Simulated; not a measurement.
A periodic model of partly ordered Ti21O40 on rock-salt TiN (001): The frame is taken from a snapshot of dynamics held at 1170 K (mean kinetic temperature of the stretch 1104 K), run with the CHGNet potential and a short-range wall. O and N atoms were pushed apart under 1.9 Å during the dynamics, to hinder bonds among them. The film was packed at a set density and make-up, and crystal atoms are held in the hot stages. The stretch lasted under a few ps.

```xyz
125
Lattice="8.4938 0.0000 0.0000 0.0000 8.4938 0.0000 0.0000 0.0000 19.4742" Properties=species:S:1:pos:R:3 pbc="T T T"
N      2.2872     8.4379     0.2471
N      0.1290     2.1125     0.1341
N      2.2226     4.2585     0.1170
N      0.0795     6.4428     0.3642
N      6.3969     8.4449     0.3682
N      4.2524     1.9390     0.1856
N      6.3550     4.0667     0.1962
N      4.6533     6.3147     0.4953
N      2.1792     2.1696     2.2401
N      0.0137     0.0782     2.5249
N      2.3231     6.3725     2.2724
N      0.1041     4.3653     2.4888
N      6.4782     2.1362     2.3751
N      4.4149     8.3684     2.5071
N      6.5174     6.4026     2.3876
N      4.5963     4.2748     2.5873
N      1.9603     8.4339     4.4984
N      8.4211     2.1757     4.5929
N      2.0574     4.4846     4.7421
N      8.3797     6.4423     4.5428
N      6.4234     8.2988     4.5082
N      4.1068     2.2525     4.6498
N      6.3421     4.2034     4.4356
N      4.1905     6.4546     4.7124
N      2.0881     2.2558     6.6525
N      8.4012     0.1706     6.9135
N      2.0222     6.5813     6.7872
N      0.0294     4.3310     6.6128
N      6.5812     2.0718     6.6594
N      4.1404     0.0468     6.7061
N      6.3617     6.5018     7.0825
N      4.3114     4.2278     6.8759
Ti     0.1854     8.2668     0.3384
Ti     2.0551     2.1975     0.3025
Ti     8.3718     4.0866    19.3294
Ti     2.3701     6.1268     0.1828
Ti     4.4548     8.4736     0.4468
Ti     6.2759     2.1574     0.4185
Ti     4.2942     4.2067     0.2619
Ti     6.6056     6.3016     0.0343
Ti     0.0422     2.0806     2.2935
Ti     2.3332     8.4641     2.3942
Ti     0.1316     6.4667     2.4077
Ti     2.0407     4.2555     2.7244
Ti     4.4078     1.8718     2.8503
Ti     6.4298     8.3381     2.5668
Ti     4.1134     6.2474     2.3196
Ti     6.4677     4.2286     2.3577
Ti     8.4542     0.1255     4.4584
Ti     2.0322     2.0898     4.5546
Ti     8.3002     4.2761     4.6968
Ti     2.0196     6.4684     4.6692
Ti     3.9428     8.4279     4.6777
Ti     6.5142     2.2062     4.4858
Ti     4.1097     4.3442     4.3690
Ti     6.1982     6.2272     4.5191
Ti     0.1593     2.3522     6.8318
Ti     2.1227     0.1947     7.2621
Ti     0.0705     6.4059     6.7993
Ti     2.1730     4.4332     6.6593
Ti     4.5686     2.0185     6.9151
Ti     6.5468     0.0603     6.7679
Ti     4.2672     6.6484     6.6645
Ti     6.4505     4.5425     6.8720
Ti     3.3618     7.0618    14.3248
Ti     6.3908     4.3589    17.5256
Ti     5.7600     8.2834    16.5722
Ti     5.7192     6.7300     9.5479
Ti     2.3293     8.4567    17.2625
Ti     0.4274     7.5014    11.7491
Ti     3.9984     1.3133    10.6923
Ti     2.0832     3.6096    13.8259
Ti     6.5971     6.2275    14.5090
Ti     8.4040     1.8769    17.5986
Ti     2.5789     4.6112    17.3418
Ti     1.2420     3.2478    10.1100
Ti     7.4946     2.5870    12.2524
Ti     8.3150     0.1978     9.0989
Ti     4.1244     4.1920     8.8907
Ti     2.1718     6.6703     8.9896
Ti     4.2947     2.1895    17.3477
Ti     8.2981     0.4610    14.3717
Ti     4.8885     1.5543    13.6118
Ti     6.6738     5.2312    11.9081
Ti     3.7307     6.3125    11.7147
O      4.9636     7.0676    15.4044
O      5.0610     1.4070    15.4627
O      4.3713     4.3332    17.6072
O      3.4787     2.4859    13.3998
O      1.1407     7.9502    13.2886
O      4.5037     2.0339     8.9006
O      4.0954     6.5469     8.5538
O      4.1515     8.3623    13.4661
O      2.3551     2.2037    17.3765
O      6.4024     2.2629    17.9060
O      5.3993     6.4073    12.8885
O      0.2589     6.7184     8.5604
O      5.9467     4.8790     8.9924
O      2.2763     1.9866    10.9518
O      0.5459     8.4896    17.9306
O      0.4703     2.2944    13.7014
O      4.2614     0.0747    17.7345
O      6.8251     0.6560    13.3032
O      4.5091     7.8222    10.6397
O      6.3114     3.6688    13.1915
O      4.0899     4.7456    10.9746
O      2.4426     4.0427    15.6117
O      6.5726     6.4811    17.7379
O      5.9498     4.8485    15.7019
O      7.3095     7.8134    15.5161
O      2.5649     6.4891    17.7611
O      0.1048     1.6049    15.9165
O      0.3000     4.0202    17.4527
O      3.0321     5.4228    13.3166
O      6.3056     8.4822     8.8348
O      0.2874     2.2572     8.7000
O      1.8600     0.1249     9.1756
O      2.0396     6.6883    10.7664
O      8.1978     3.8628    11.1382
O      2.1873     4.2856     8.6968
O      5.3837     1.9208    11.4365
O      0.0474     0.5674    11.0483
O      7.3529     6.5107    10.7298
O      2.4582     8.2586    15.5199
O      8.0702     5.8557    13.0334
```

Level of theory: PBE, scalar-relativistic without spin-orbit coupling (plane waves to 420 eV, PAW). Sampling: a 2×2×1 Γ-centred mesh; Fermi-Dirac width 0.1 eV; no spin polarisation.

### Question
What static pressure (without the ions' kinetic part) does the frame have on this sampling and cutoff?

### Answer
1.07 GPa

### Question
Predict the force on each atom.

### Answer

| atom | Fx | Fy | Fz |
|---|---|---|---|
| N1 | -0.13 | 0.27 | 1.19 |
| N2 | -1.68 | -0.33 | 1.21 |
| N3 | -0.86 | -1.40 | -0.65 |
| N4 | 0.78 | -2.74 | -0.40 |
| N5 | 1.30 | 0.19 | -0.07 |
| N6 | 0.44 | 2.05 | -0.12 |
| N7 | 0.94 | 2.94 | 0.09 |
| N8 | -3.05 | -0.28 | -1.60 |
| N9 | 0.24 | -0.22 | 1.88 |
| N10 | 0.77 | -1.12 | -2.31 |
| N11 | -4.24 | -0.46 | 0.81 |
| N12 | -0.74 | -1.14 | -0.41 |
| N13 | -1.02 | -0.79 | 1.22 |
| N14 | -1.47 | 0.07 | -0.06 |
| N15 | -0.28 | -1.30 | 0.78 |
| N16 | -3.87 | -0.99 | -2.76 |
| N17 | 1.09 | 1.86 | 0.67 |
| N18 | 1.68 | 0.17 | -0.26 |
| N19 | -0.07 | -2.37 | -1.65 |
| N20 | 0.76 | -0.42 | 0.85 |
| N21 | -0.32 | 1.88 | 2.15 |
| N22 | 1.36 | -1.17 | 1.60 |
| N23 | -0.25 | 0.43 | 1.94 |
| N24 | -0.50 | -1.49 | -1.94 |
| N25 | 0.75 | -0.79 | -0.27 |
| N26 | 2.80 | -0.17 | -0.35 |
| N27 | 1.91 | -0.18 | -0.38 |
| N28 | -0.28 | 0.90 | 1.89 |
| N29 | -2.33 | 1.08 | 0.07 |
| N30 | 0.72 | 1.49 | 0.22 |
| N31 | -0.03 | -0.14 | -2.54 |
| N32 | -0.14 | 0.17 | -0.03 |
| Ti33 | 0.12 | 3.14 | 0.00 |
| Ti34 | 3.12 | -0.44 | -0.12 |
| Ti35 | 2.71 | 2.05 | 1.82 |
| Ti36 | -0.62 | 3.05 | 0.98 |
| Ti37 | -0.79 | -0.75 | -1.20 |
| Ti38 | 0.75 | -2.18 | -0.55 |
| Ti39 | 1.35 | -0.39 | 0.60 |
| Ti40 | -1.57 | 0.70 | 1.42 |
| Ti41 | 0.39 | 0.92 | 1.21 |
| Ti42 | -1.69 | 0.54 | -0.66 |
| Ti43 | 0.11 | -1.07 | 1.25 |
| Ti44 | 0.05 | 0.28 | -2.26 |
| Ti45 | -0.95 | 2.05 | -4.75 |
| Ti46 | 0.03 | 0.55 | -1.47 |
| Ti47 | 4.77 | 1.30 | 2.29 |
| Ti48 | 2.02 | 0.95 | -0.24 |
| Ti49 | 0.46 | -1.07 | 1.46 |
| Ti50 | -0.04 | 0.71 | 0.38 |
| Ti51 | 2.28 | 0.78 | -2.55 |
| Ti52 | 0.22 | 0.17 | -0.37 |
| Ti53 | 2.02 | 1.85 | -1.19 |
| Ti54 | -1.39 | -0.49 | 0.96 |
| Ti55 | 1.22 | -0.55 | 4.35 |
| Ti56 | 2.19 | 1.52 | 0.21 |
| Ti57 | -1.38 | -1.05 | -0.25 |
| Ti58 | -0.68 | 0.73 | -2.18 |
| Ti59 | -1.75 | 0.28 | -1.71 |
| Ti60 | -0.04 | -0.84 | 0.46 |
| Ti61 | -0.95 | 1.19 | -0.31 |
| Ti62 | -1.68 | -0.82 | -0.04 |
| Ti63 | -0.12 | -1.62 | 0.79 |
| Ti64 | -1.34 | -1.00 | 0.52 |
| Ti65 | 0.10 | 0.33 | 1.54 |
| Ti66 | -0.67 | 0.62 | -1.82 |
| Ti67 | -0.54 | -0.99 | -0.67 |
| Ti68 | 1.58 | 1.95 | -0.99 |
| Ti69 | 0.29 | -0.04 | 1.40 |
| Ti70 | -0.29 | -3.08 | -0.53 |
| Ti71 | 0.10 | -1.70 | -3.44 |
| Ti72 | 0.45 | -0.06 | 1.52 |
| Ti73 | -2.19 | -1.60 | 0.85 |
| Ti74 | 0.25 | 0.94 | -0.36 |
| Ti75 | -1.95 | -1.06 | 0.27 |
| Ti76 | -0.35 | -1.04 | -1.72 |
| Ti77 | -0.87 | -2.16 | 2.96 |
| Ti78 | -0.63 | 0.40 | -0.74 |
| Ti79 | 2.12 | -0.93 | 0.02 |
| Ti80 | -0.68 | -0.42 | -2.57 |
| Ti81 | 0.62 | -1.00 | 0.54 |
| Ti82 | 1.12 | 1.60 | -0.17 |
| Ti83 | 3.11 | -1.40 | 0.36 |
| Ti84 | 0.11 | 0.48 | 0.75 |
| Ti85 | 1.34 | -0.38 | 0.09 |
| O86 | -0.71 | 0.42 | 0.69 |
| O87 | 0.21 | 0.16 | 1.96 |
| O88 | 0.68 | -1.12 | 0.56 |
| O89 | -2.77 | 2.08 | 0.06 |
| O90 | -0.13 | 0.68 | 1.43 |
| O91 | -1.33 | 1.42 | 0.29 |
| O92 | -1.88 | -1.46 | 1.57 |
| O93 | -0.90 | 1.35 | -1.79 |
| O94 | 0.33 | -1.15 | 1.38 |
| O95 | 0.31 | -0.87 | -2.72 |
| O96 | 1.40 | -1.58 | 0.36 |
| O97 | -0.16 | 0.01 | 2.99 |
| O98 | 0.10 | -1.10 | 0.26 |
| O99 | -0.28 | 1.72 | 0.00 |
| O100 | -1.09 | 0.60 | -1.21 |
| O101 | 0.11 | 1.63 | -2.37 |
| O102 | 0.06 | 0.47 | 0.04 |
| O103 | 0.93 | 1.17 | 0.01 |
| O104 | -0.53 | 0.20 | 0.79 |
| O105 | 1.27 | -0.93 | -1.54 |
| O106 | 0.16 | -0.11 | -1.64 |
| O107 | -0.54 | 0.44 | -2.22 |
| O108 | -0.71 | -0.29 | -0.77 |
| O109 | 2.74 | 0.59 | -0.98 |
| O110 | 1.17 | -0.74 | -0.67 |
| O111 | -0.62 | -0.72 | -1.01 |
| O112 | -0.80 | -1.05 | -1.30 |
| O113 | -1.45 | -0.46 | 1.06 |
| O114 | -1.67 | 0.06 | 0.51 |
| O115 | 2.10 | -0.47 | -0.03 |
| O116 | -0.13 | -0.02 | 2.44 |
| O117 | 0.92 | -0.54 | -1.91 |
| O118 | -1.27 | -0.25 | 3.62 |
| O119 | 0.51 | -0.44 | -0.45 |
| O120 | -0.65 | 0.62 | 1.95 |
| O121 | 1.70 | 0.66 | 1.87 |
| O122 | -1.31 | 1.18 | -0.75 |
| O123 | -0.37 | 1.04 | -0.41 |
| O124 | -0.48 | -0.84 | -0.05 |
| O125 | -1.03 | 0.62 | 1.05 |
(forces in eV/Å)
